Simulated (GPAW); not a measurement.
Worked example: self-consistent single point of Cs3Bi (I4mm, 4 atoms in the cell) in GPAW.

Method of the run: PBEsol, GPAW PAW datasets PBEsol (made by gpaw-setup) (plane waves; GPAW).

```xyz
4
Lattice="0.0000 4.6731 4.6731 4.6731 0.0000 4.6731 4.6731 4.6731 0.0000" Properties=species:S:1:pos:R:3 pbc="T T T"
Cs     2.3366     2.3366     2.3366
Cs     7.0097     7.0097     7.0097
Cs     4.6731     4.6731     4.7231
Bi     0.0000     0.0000     0.0000
```

Reference input (self-consistent single point, DFT PBEsol, plane waves, GPAW PAW datasets PBEsol (made by gpaw-setup)): mode = pw; ecut = 600 eV; xc = PBEsol; kpts = 2 2 2; mesh shift (steps) = 0 0 0; occupations.name = methfessel-paxton; occupations.width = 0.272 eV; occupations.order = 0; nbands = -4; convergence.forces = 0.001 eV/Å; convergence.bands = -2; symmetry.symmorphic = false. This run's input differs from it in these lines:

```diff
@@ -2,3 +2,3 @@
 from ase.units import GPa
-from gpaw import GPAW, PW
+from gpaw import GPAW, PW, FermiDirac
 
@@ -16,6 +16,6 @@
             xc='PBEsol',
-            kpts={'size': (2, 2, 2), 'gamma': True},
-            occupations={'name': 'methfessel-paxton', 'width': 0.272, 'order': 0},
-            nbands=-4,
-            convergence={'forces': 0.001, 'bands': -2},
+            kpts={'size': (4, 4, 4), 'gamma': True},
+            occupations=FermiDirac(1.0),
+            nbands=-8,
+            convergence={'forces': 0.001},
             symmetry={'symmorphic': False, 'tolerance': 0.0005},
```

The program printed (abridged):

```
     iter     time        total  log10-change:
                         energy   eigst   dens  force
iter:   1 --:--:--   -10.911858
iter:   2 --:--:--   -10.461825   -1.35  -1.19
iter:   3 --:--:--    -9.375379   -1.67  -1.25
iter:   4 --:--:--    -8.952514   -1.98  -1.48
iter:   5 --:--:--    -9.143275   -2.24  -1.69
iter:   6 --:--:--    -9.153645   -2.54  -2.16
iter:   7 --:--:--    -9.032039   -2.87  -2.17
iter:   8 --:--:--    -9.043857   -3.24  -2.48
iter:   9 --:--:--    -9.060733   -3.28  -3.05
iter:  10 --:--:--    -9.050348c  -3.21  -2.81
iter:  11 --:--:--    -9.053691c  -3.22  -2.91
iter:  12 --:--:--    -9.048499c  -3.53  -2.98
   [... lines left out ...]
iter: 100 --:--:--    -9.045338c  -6.32  -5.63c

Did not converge!

Here are some tips:

1) Make sure the geometry and spin-state is physically sound.
2) Use less aggressive density mixing.
3) Solve the eigenvalue problem more accurately at each scf-step.
4) Use a smoother distribution function for the occupation numbers.
5) Try adding more empty states.
6) Use enough k-points.
7) Don't let your structure optimization algorithm take too large steps.
8) Solve the Poisson equation more accurately.
9) Better initial guess for the wave functions.

See details here:

    https://gpaw.readthedocs.io/documentation/convergence.html
Traceback (most recent call last):
   [... frames left out ...]
gpaw.KohnShamConvergenceError: Did not converge!  See text output for help.
```

The run ended unconverged after 100 iterations. 

The starting cell comes from a database of computed structures (which also holds hypothetical and non-ambient phases and stackings), without a prior relaxation at this level. Its lattice was rescaled by up to half a per cent. One atom was moved a little off its site on purpose.

Cost on one core of a shared machine: roughly 9 min.
